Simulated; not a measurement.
# Band edges of zincblende SnC (F-43m) under biaxial stress in the (111) plane

Cell and atoms are relaxed with PBEsol to each stress (compression positive); bands and masses by PBE with spin-orbit coupling, rigid bands (plane waves, PAW). Strains are changes of length against the unloaded cell.

```
CELL_PARAMETERS angstrom
      0.00000     2.51703     2.51703
      2.51703     0.00000     2.51703
      2.51703     2.51703     0.00000
ATOMIC_POSITIONS crystal
  Sn 0.00000 0.00000 0.00000
  C  0.25000 0.25000 0.25000
```

| stress (GPa) | strain [111] (%) | strain [1−10] (%) | gap (eV) | mean mₑ* |
|---|---|---|---|---|
| -10.00 | -1.28 | 3.58 | 0.244 | - |
| -5.00 | -0.61 | 1.64 | 0.548 | 0.078 |
| -2.50 | -0.30 | 0.79 | 0.678 | 0.087 |
| 0 | 0 | 0 | 0.791 | 0.094 |
| 2.50 | 0.29 | -0.74 | 0.828 | 0.101 |
| 5.00 | 0.57 | -1.44 | 0.855 | 0.107 |
| 7.50 | 0.85 | -2.11 | 0.870 | 0.111 |

[111] is the normal of the loaded plane; [11−2] strains as [1−10]. Masses are conductivity masses at 300 K in electron masses, harmonic means over x, y and z.

**Question.** From the two loads next to zero, find the biaxial modulus and the ratio of out-of-plane to in-plane strain.

**Answer.** Between -2.50 and 2.50 GPa the strain along [1−10] changes by -1.53 % and that along [111] by 0.59 %. The modulus is 5.00/0.0153 = 330 GPa and the ratio of the strains -0.39 (PBEsol, atoms relaxed).

**Question.** Is the response still linear at the largest tension?

**Answer.** The modulus predicts 3.06 % at -10.00 GPa; the table has 3.58 %, so the crystal is softer there.

**Question.** How fast does the gap move on either side of zero load?

**Answer.** Under tension, (0.678 − 0.791) eV over -2.50 GPa = 45 meV/GPa, or about -14 eV per unit strain; under compression, (0.855 − 0.791) eV over 5.00 GPa = 13 meV/GPa, or about -4.4 eV per unit strain. The two slopes part by 32 meV/GPa; gaps are resolved to about 0.01 eV, which allows 6 meV/GPa, so they differ.

Masses are those of dilute carriers in rigid bands with one relaxation time, without polarons. Third decimals of gaps are kept for the arithmetic. Every relaxation keeps the zincblende phase (space group R3m under this load), so a transition, a distortion that breaks the symmetry or fracture can't show. Tin and carbon have no established bulk compound, so this crystal is hypothetical.
